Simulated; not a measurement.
## Cubic perovskite BaHfO3

Computed with PBEsol-D3(BJ) (PAW).

Numerical settings: plane-wave cutoff 520 eV, 8×8×8 k mesh, Fermi–Dirac smearing 0.01 eV, scalar-relativistic PAW data made under PBE.

Cell: relaxed at this level.

- volume per atom: 14.14 Å³/atom
- bulk modulus B0: 176 GPa
- lattice constant a: 4.135 Å
- band gap: 3.61 eV
- smallest direct gap on the k points sampled: 3.67 eV
- pressure derivative B′ of the bulk modulus: 4.4

Measured, for comparison: equilibrium volume per atom 14.51 Å³/atom (room temperature, no zero-point or thermal correction; as tabulated in Zhao et al. (2008), arXiv:0809.3506); lattice constant a 4.171 Å (room temperature, no zero-point or thermal correction, our sources range from 4.171 to 4.180; as tabulated in Zhao et al. (2008), arXiv:0809.3506). Computed (rounded) less measured: equilibrium volume per atom -2.5 %, lattice constant a -0.9 % (-0.9 % to -1.1 % over the range). A static lattice is as a rule a little smaller and stiffer than an uncorrected measurement, which narrows the difference in the lattice constant a and would widen misses of the other sign.

Spin–orbit coupling is not included.

It cost around 70 core-seconds (rough) of CPU time.
